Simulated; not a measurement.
The reference is MgO in the rock salt structure (space group Fm-3m, No. 225; a = 4.254 Å). Axes: x, y, z lie along the cube axes.

Level of theory: PBE, without spin-orbit coupling.

Base values:

The valence-band top at Γ is 0.00, 0.00, 0.00 eV.

The change: a free-standing slab of 7 layers (14 atoms, 2 a layer) is cut normal to the z axis, with 15 Å of vacuum and the in-plane cell held at bulk.

Q: Estimate the effect on the valence-band top at Γ, gap character, excess energy per area of both faces and change of the spacing d12 from its bulk value of 2.127 Å.

A: The valence-band top at Γ (three highest levels, from the VBM) becomes 0.00, 0.00, -0.07 eV (base: 0.00, 0.00, 0.00 eV); the gap character amounts to direct at Γ; the excess energy per area of both faces (slab less bulk energy over the cell's area: twice a surface energy) comes out as 1.77 J/m²; the change of the spacing d12 from its bulk value of 2.127 Å amounts to 0.0 %.

The excess energy carries the mismatch between the slab's and the bulk's meshes. No phonon test of stability was made. Labels are those of the standard path for the cell's own space group.
